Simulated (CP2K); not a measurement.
**A self-consistent single point of TiB₂ (P1, 3 atoms in the cell) with CP2K**

Method: PBE, GPW, TZVP-MOLOPT-SR-GTH basis, GTH-PBE potentials (GTH_POTENTIALS) in CP2K 2026.2.

Input as run:

```
&GLOBAL
  PROJECT run
  RUN_TYPE ENERGY_FORCE
  PRINT_LEVEL MEDIUM
&END GLOBAL
&FORCE_EVAL
  METHOD Quickstep
  STRESS_TENSOR ANALYTICAL
  &DFT
    BASIS_SET_FILE_NAME BASIS_MOLOPT_UCL
    POTENTIAL_FILE_NAME GTH_POTENTIALS
    &QS
      METHOD GPW
      EPS_DEFAULT 1E-10
    &END QS
    &MGRID
      CUTOFF 600
      REL_CUTOFF 50
      NGRIDS 5
    &END MGRID
    &SCF
      SCF_GUESS ATOMIC
      EPS_SCF 1E-6
      MAX_SCF 100
      ADDED_MOS 4
      &DIAGONALIZATION
        ALGORITHM STANDARD
      &END DIAGONALIZATION
      &MIXING
        METHOD BROYDEN_MIXING
        ALPHA 0.3
        NBUFFER 12
        BETA 1.5
      &END MIXING
      &SMEAR ON
        METHOD GAUSSIAN
        SIGMA [eV] 0.2
      &END SMEAR
    &END SCF
    &KPOINTS
      SCHEME MONKHORST-PACK 8 8 7
      GAMMA_CENTERED T
    &END KPOINTS
    &XC
      &XC_FUNCTIONAL PBE
      &END XC_FUNCTIONAL
    &END XC
    &PRINT
      &MO
        EIGENVALUES T
        OCCUPATION_NUMBERS T
        NDIGITS 8
        FILENAME mo
        &EACH
          QS_SCF 0
        &END EACH
        ADD_LAST NUMERIC
      &END MO
      &MULLIKEN ON
      &END MULLIKEN
    &END PRINT
  &END DFT
  &SUBSYS
    &CELL
      A 3.03000000 0.00000000 0.00000000
      B -1.51500000 2.62405700 0.00000000
      C 0.00000000 0.00000000 3.23000000
      PERIODIC XYZ
    &END CELL
    &COORD
      Ti      -0.02562774    -0.00456586     0.01142128
      B        0.02743513     1.71591548     1.54722491
      B        1.51319260     0.91270738     1.67135381
    &END COORD
    &KIND Ti
      BASIS_SET TZVP-MOLOPT-SR-GTH
      POTENTIAL GTH-PBE-q12
    &END KIND
    &KIND B
      BASIS_SET TZVP-MOLOPT-SR-GTH
      POTENTIAL GTH-PBE-q3
    &END KIND
  &END SUBSYS
  &PRINT
    &FORCES ON
    &END FORCES
    &STRESS_TENSOR ON
    &END STRESS_TENSOR
  &END PRINT
&END FORCE_EVAL
```

Log, with long lists cut:

```
 GLOBAL| Method name                                                        CP2K
 GLOBAL| Project name                                                        run
 GLOBAL| Run type                                                   ENERGY_FORCE

 CELL| Volume [angstrom^3]:                                            25.681383
 CELL| Vector a [angstrom]:       3.030     0.000     0.000   |a| =     3.030000
 CELL| Vector b [angstrom]:      -1.515     2.624     0.000   |b| =     3.030000
 CELL| Vector c [angstrom]:       0.000     0.000     3.230   |c| =     3.230000
 CELL| Angle (b,c), alpha [degree]:                                    90.000000
 CELL| Angle (a,c), beta  [degree]:                                    90.000000
 CELL| Angle (a,b), gamma [degree]:                                   120.000000
 CELL| Numerically orthorhombic:                                              NO
 CELL| Periodicity                                                           XYZ

 DFT| Spin restricted Kohn-Sham (RKS) calculation                            RKS
 DFT| Multiplicity                                                             1
 DFT| Number of spin states                                                    1
 DFT| Charge                                                                   0
 DFT| XC density smoothing                                                  NONE
 DFT| XC derivatives                                                          PW

 QS| Method:                                                                 GPW
 QS| Density plane wave grid type                        NON-SPHERICAL FULLSPACE
 QS| Number of grid levels:                                                    5
 QS| Density cutoff [a.u.]:                                                300.0
 QS| Multi grid cutoff [a.u.]: 1) grid level                               300.0
   [... lines left out ...]
 BRILLOUIN| Wavefunction type                                            COMPLEX
 BRILLOUIN| List of Kpoints [2 Pi/Bohr]                                      226
 BRILLOUIN| Number           Weight            X              Y              Z
 BRILLOUIN|     1           0.00446       -0.37500       -0.37500       -0.42857
 BRILLOUIN|     2           0.00446       -0.37500       -0.37500       -0.28571
 BRILLOUIN|     3           0.00446       -0.37500       -0.37500       -0.14286
   [... 223 lines left out ...]
 *******************************************************************************

 Extrapolation method: initial_guess

 Re-scaling the density matrix to get the right number of electrons
                  # Electrons              Trace(P)               Scaling factor
                           18                18.000                        1.000

 Number of electrons:                                                         18
 Number of occupied orbitals:                                                  9
 Number of molecular orbitals:                                                13

 Number of orbital functions:                                                 69
 Number of independent orbital functions:                                     69
 SCF WAVEFUNCTION OPTIMIZATION

  Step     Update method      Time    Convergence         Total energy    Change
     1 NoMix/Diag. 0.30E+00      -     0.63198045       -64.7998989814 -6.48E+01
     2 Broy./Diag. 0.30E+00      -     0.22126127       -65.2074794546 -4.08E-01
     3 Broy./Diag. 0.30E+00      -     0.26740646       -64.4000447555  8.07E-01
     4 Broy./Diag. 0.30E+00      -     0.32497443       -63.7417529543  6.58E-01
     5 Broy./Diag. 0.30E+00      -     0.06992621       -64.2996360533 -5.58E-01
     6 Broy./Diag. 0.30E+00      -     0.01163541       -63.9632250561  3.36E-01
     7 Broy./Diag. 0.30E+00      -     0.00222409       -63.9877858709 -2.46E-02
   [... 4 lines left out ...]
    12 Broy./Diag. 0.30E+00      -     0.00001024       -63.9787131666 -7.31E-05
    13 Broy./Diag. 0.30E+00      -     0.00000615       -63.9786813998  3.18E-05
    14 Broy./Diag. 0.30E+00      -     0.00000590       -63.9786341162  4.73E-05
    15 Broy./Diag. 0.30E+00      -     0.00000196       -63.9786096721  2.44E-05
    16 Broy./Diag. 0.30E+00      -     0.00000043       -63.9786030839  6.59E-06
  *** SCF run converged in    16 steps ***

  Electronic density on regular grids:        -17.9999999989        0.0000000011
  Core density on regular grids:               17.9999999983       -0.0000000017
  Total charge density on r-space grids:       -0.0000000006
  Total charge density g-space grids:          -0.0000000006

  Overlap energy of the core charge distribution:               0.00000027308028
  Self energy of the core charge distribution:               -119.01795695538600
  Core Hamiltonian energy:                                     31.39358505824464
  Hartree energy:                                              33.27289097502484
  Exchange-correlation energy:                                 -9.62692693997598
  Smearing free energy correction:                             -0.00019549471348
  Fermi energy:                                                 0.45779383633805

  Total energy:                                               -63.97860308388577
  Total energy (extrapolated to sigma->0):                    -63.97850533652903

                     Mulliken Population Analysis

 #  Atom  Element  Kind  Atomic population                           Net charge
       1     Ti       1         12.414350                             -0.414350
       2     B        2          2.787319                              0.212681
       3     B        2          2.798331                              0.201669
 # Total charge                             18.000000                  0.000000

 ENERGY| Total FORCE_EVAL ( QS ) energy [hartree]            -63.978602485146872

 FORCES| Atomic forces [hartree/bohr]
 FORCES|   Atom     x               y               z               |f|
 FORCES|      1  1.02248454E-02  2.10833608E-03 -4.69954193E-03   1.14489405E-02
 FORCES|      2 -1.56666417E-02  1.85499357E-02  1.71136716E-02   2.97055808E-02
 FORCES|      3  5.45072448E-03 -2.06587410E-02 -1.23103995E-02   2.46584653E-02
 FORCES| Sum     8.92821029E-06 -4.69147582E-07  1.03730165E-04
 FORCES| Total atomic force                                       1.04114746E-04

 STRESS| Analytical stress tensor [bar]
 STRESS|                        x                   y                   z
 STRESS|      x        2.47219769968E+04  -7.72468374392E+03  -1.79383690160E+03
 STRESS|      y       -7.72468374392E+03   7.50019368544E+03   1.80924706931E+03
 STRESS|      z       -1.79383690160E+03   1.80924706931E+03  -3.31417190285E+03
 STRESS| 1/3 Trace                                             9.63599959313E+03
```

The run converged in 16 iterations.

The starting cell has typed, rounded lattice constants, without a prior relaxation at this level. Its atoms were displaced at random from the sites of space group no. 191. Spin polarisation is off. Values carry the incompleteness of an atom-centred basis. Forces in this geometry exceed 1 eV/Å.

Cost on one core of a shared machine: roughly 2 min.
